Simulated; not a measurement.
Consider interstitial Li in cubic BaSnO3, charge state +1. Level of theory: PBE, PAW (plane waves to 420 eV).

Cell of 60 host sites held at the relaxed PBE lattice; one k-point at (0.250, 0.250, 0.250); Fermi-Dirac width 0.05 eV, spin-restricted; finite-size errors left in. Static, classical nuclei. Spin-orbit coupling is left out. PBE gaps are too small, and in this host the defect's levels may merge with the bands. The host phase is not the lowest at 0 K, so the defect can set off distortions of the whole cell. The charge state is imposed; whether it is stable for some Fermi level was not computed. Sites that were not tried may lie lower.

Barriers: single points on a 2×2×2 k-point mesh shifted by half a step at the bands' geometries.

Relaxed starting cell (atoms counted from 1):

```
Ba12LiSn12O36
1.0
    8.35194     0.00000     0.00000
    0.00000     8.35194     0.00000
    0.00000     0.00000    12.52792
Ba Sn O Li
12 12 36 1
Cartesian
 -0.00198   0.00052  -0.36482
 -0.00071   0.00005   4.56141
 -0.00150   0.00052   8.36254
 -0.00217   4.17625  -0.00568
 -0.00172   4.17670   4.20404
 -0.00162   4.17645   8.36237
  4.17414   0.00061  -0.00442
  4.17512   0.00030   4.20437
  4.17535   0.00054   8.36260
  4.17305   4.17655   0.00560
  4.17423   4.17610   4.19169
  4.17458   4.17605   8.36181
  2.08454   2.08736   2.09888
  2.10341   2.10540   6.28756
  2.10320   2.10510  10.43790
  2.08556   6.26523   2.09948
  2.10392   6.24723   6.28761
  2.10330   6.24750  10.43816
  6.26277   2.08837   2.09916
  6.24581   2.10535   6.28720
  6.24511   2.10585  10.43804
  6.26378   6.26591   2.09889
  6.24558   6.24756   6.28728
  6.24563   6.24740  10.43795
  1.95661  -0.00028   2.10139
  2.08124  -0.00035   6.31183
  2.07823  -0.00008  10.40909
  2.04221   4.17546   2.09432
  2.08659   4.17642   6.25999
  2.08787   4.17630  10.46793
  6.39063   0.00166   2.09716
  6.26940   0.00076   6.31485
  6.27060   0.00102  10.40987
  6.30709   4.17761   2.09913
  6.26386   4.17641   6.25811
  6.26206   4.17657  10.46565
 -0.00323   1.95910   2.09981
 -0.00116   2.08354   6.31420
 -0.00195   2.08520  10.41156
 -0.00012   6.39491   2.10428
 -0.00051   6.26807   6.31263
 -0.00142   6.26794  10.41088
  4.17411   2.04566   2.09920
  4.17428   2.08587   6.25956
  4.17411   2.08360  10.46662
  4.17514   6.30669   2.09549
  4.17463   6.26550   6.26132
  4.17482   6.26785  10.47016
  2.07622   2.07475   0.00153
  2.07699   2.08070   4.19594
  2.11276   2.11551   8.36291
  2.07391   6.27694   0.00252
  2.08107   6.27116   4.19502
  2.11255   6.23848   8.36340
  6.27242   2.07930   0.00188
  6.27311   2.07773   4.19561
  6.23603   2.11545   8.36281
  6.27722   6.27426   0.00166
  6.27082   6.27611   4.19633
  6.23501   6.23747   8.36280
 -0.00231   0.00127   2.09857
```
Cell charge +1.

End state 1 differs by these moves (Å; atoms that move under 0.08 Å are left out):

```
atom  element     Δx     Δy     Δz
----  -------  -----  -----  -----
1          Ba   0.32   0.00   0.37
2          Ba   0.00   0.00  -0.37
7          Ba  -0.32   0.00   0.02
25          O   0.11   0.00  -0.02
31          O  -0.10   0.00  -0.12
33          O  -0.01   0.00   0.17
34          O  -0.07   0.00  -0.09
37          O   0.01   0.15  -0.01
40          O   0.01  -0.16   0.00
55          O  -0.02  -0.14   0.01
58          O   0.00   0.14   0.01
61         Li  -2.09   0.00  -2.09
```

Question: What is the computed forward and backward barriers to end state 1 (PBE, PAW)?

Answer: forward 0.91 eV, backward 0.77 eV; at the saddle point atom 61 has neighbours O at 1.71, 2 O at 2.19 Å. The saddle point's order was not checked, and it lies on a symmetry element of the cell, where a band can be held.
